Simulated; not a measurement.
Band offsets of MgSe less BeTe at a (001) junction, both in the zinc blende type (MgSe held in this type, which need not be the stable form) on the lattice of BeTe, Te planes at both interfaces, from a 6/6 superlattice relaxed at PBE. Every level ran on that geometry; hybrids on coarser meshes.

Methods: PBE (plane waves to 420 eV, PAW); HSE06 (plane waves to 420 eV, PAW). Geometries and values that name no level are of the first. No spin–orbit coupling; with elements this heavy it can move edges by tenths of an eV. Its k-point mesh 6×6×1, Fermi–Dirac width 0.01 eV. HSE06 ran on meshes of its own (5×5×4, 5×5×3, 4×4×1); its edges and gaps are taken over the mesh and over extra points off it, mostly where PBE has its edges.

```csv
level,valence offset (eV),conduction offset (eV),alignment
PBE,-1.41,–,–
"HSE06 edges, PBE line-up",…,…,…
HSE06,…,…,–
```

Task: What belongs in the gaps?

Result: 
- HSE06 edges, PBE line-up, valence offset (eV): -1.61
- HSE06 edges, PBE line-up, conduction offset (eV): -0.84
- HSE06 edges, PBE line-up, alignment: type II
- HSE06, valence offset (eV): -1.65
- HSE06, conduction offset (eV): -0.88

Against the last row, PBE's valence offset differs by +0.24 eV (PBE less that row).
